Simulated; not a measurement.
The reference is FeGe (space group P6/mmm, No. 191; a = 4.991 Å, c = 4.116 Å; ferromagnetic; a cell from a computed database, its experimental status unchecked). Axes: x lies along a and z along c of the hexagonal cell.

All numbers come from plane-wave PAW DFT at the r2SCAN level (unnamed code 500 eV), scalar-relativistic without spin-orbit coupling, earlier PAW set.

Base values:

```
Quantity                              Result
-----------------------------  -------------
Shortest interatomic distance       249.5 pm
Magnetic state                 ferromagnetic
```

One thing is altered: biaxial strain −0.33 %, plane normal [001], relaxed out of plane (Cartesian); in-plane vectors clamped, the third vector and the atoms free.

Question: How does this affect the energy relative to the base, shortest interatomic distance and magnetic state?

Answer: The energy rises by 0.3 meV/atom; the shortest interatomic distance falls by 0.8 pm to 248.7 pm; the magnetic state stays ferromagnetic.

The magnetic state is the one reached from the starting moments; the real material's order can differ, and small cells can't hold many antiferromagnetic ones. Without a gap, meshes like the base's 11×11×11 leave anisotropic stresses uncertain by several tenths of a GPa, and small strain energies with them. No phonon test of stability was made.
